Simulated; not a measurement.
This concerns the formation energy of CuAuC2 (R-3m) from the elements. Reaction: 2 C (graphite) + Au (fcc) + Cu (fcc) → CuAuC2 (R-3m). The sign is products less reactants. The value is per atom of the solid.

CuAuC2 (R-3m), 4 atoms in the cell; this is a structure built by hand that this text hasn't matched to a measured one; spin state with PBE: run without spin, k-point mesh 12×12×12 on the run's own vectors.
```yaml
crystal:
  lattice:
    - [-1.57015, 2.71958, 0.00000]
    - [-3.14030, 0.00000, 0.00000]
    - [-1.57015, 0.90653, 4.99813]
  atoms:
    - { symbol: Cu, position: [0.00000, 0.00000, 0.00000] }
    - { symbol: Au, position: [0.50000, 0.50000, 0.50000] }
    - { symbol: C, position: [0.25688, 0.25688, 0.22937] }
    - { symbol: C, position: [0.74312, 0.74312, 0.77063] }
```

C (graphite, P6₃/mmc), 4 atoms in the cell, k-point mesh 18×18×6 on the run's own vectors. Conventional cell: a = b = 2.465 Å, c = 6.742 Å, α = β = 90.00°, γ = 120.00°.

Au (fcc, Fm-3m), 1 atom in the cell, k-point mesh 24×24×24 on the run's own vectors. Conventional cell: a = 4.103 Å, b = 4.103 Å, c = 4.103 Å, α = 90.00°, β = 90.00°, γ = 90.00°.

Cu (fcc, Fm-3m), 1 atom in the cell; spin state with PBE: run without spin, k-point mesh 28×28×28 on the run's own vectors. Conventional cell: a = 3.5631 Å, b = 3.5631 Å, c = 3.5631 Å, α = 90.00°, β = 90.00°, γ = 90.00°.

Plane-wave PAW calculations with the program, its default PAW set, cutoff 420 eV, 500 eV for r2SCAN. The structures are at rest with PBE+D3(BJ); other levels are single points on them. Neutral cells; Fermi-Dirac smearing of at most 0.10 eV in the solids, energies taken to zero width. The lattices are those relaxed with PBE+D3(BJ), so at other levels the solids can be strained, which adds to the spread. A dispersion term (D3(BJ), or D4 for r2SCAN) was computed beside these levels and is taken off wherever the name lacks it. No zero-point or thermal terms. Spin-orbit coupling is left out.

Task: Estimate the value that r2SCAN+D4 returns for this input.

Result: 1.91 eV/atom, for 2 C (graphite) + Au (fcc) + Cu (fcc) → CuAuC2 (R-3m).

Task: List the value at the remaining levels and say how far they part.

Result: 
```json
[
 {"Functional": "PBE", "value (eV/atom)": "1.89", "less r2SCAN+D4": "-0.02"},
 {"Functional": "r2SCAN", "value (eV/atom)": "1.91", "less r2SCAN+D4": "0.00"}
]
```

The levels span 0.02 eV/atom, from PBE (1.89) to r2SCAN (1.91).
